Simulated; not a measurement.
Functionals compared on Cl on the 1x1 (0001) surface of hexagonal WC (cut with top plane W), one in a 2x2 cell, started at the site 'bridge W-W (span 2.9 Å)', in the program (plane waves, PAW). The structure was relaxed with PBE; the other rows are single points on it, each with its references at the same level. Cutoff 420 eV (500 eV for r2SCAN).

Host crystal: hexagonal WC, a metal or without a clear band gap (PBE).

Model: 29-atom slab, 8.4 Å thick at the start under the adsorbate (thin: gaps and levels are the slab's own), 6x6x1 mesh, Fermi-Dirac 0.1 eV, dipole correction, 12 atoms held, the rest relaxed; held to the start's symmetry, so lower structures may exist; no spin, no spin-orbit, no U, no dispersion correction. At the end it is bonded to 3 W. In PBE it is, or lies within 0.03 eV of, the lowest of the starts that converged. These notes are the PBE run's. Adsorption energies are against ½ Cl2(g). A negative adsorption energy means that the adsorbate is more stable on the surface than in its reference.

```
functional  adsorption energy (eV)  work function of the top face (eV)  change of the work function (eV)          rough cost of the single point
----------  ----------------------  ----------------------------------  --------------------------------  --------------------------------------
PBE                          -2.83                                4.02                             -0.88                                       –
RPBE                         -2.53                                3.90                             -0.87           around 6 core-minutes (rough)
r2SCAN                         [?]                                 [?]                               [?]  about 10 core-minutes (a rough figure)
```

Q: Complete the blanks.

A: 
- r2SCAN, adsorption energy (eV): -3.20
- r2SCAN, work function of the top face (eV): 4.08
- r2SCAN, change of the work function (eV): -0.99

The program is a quantum-chemistry and plane-wave code.
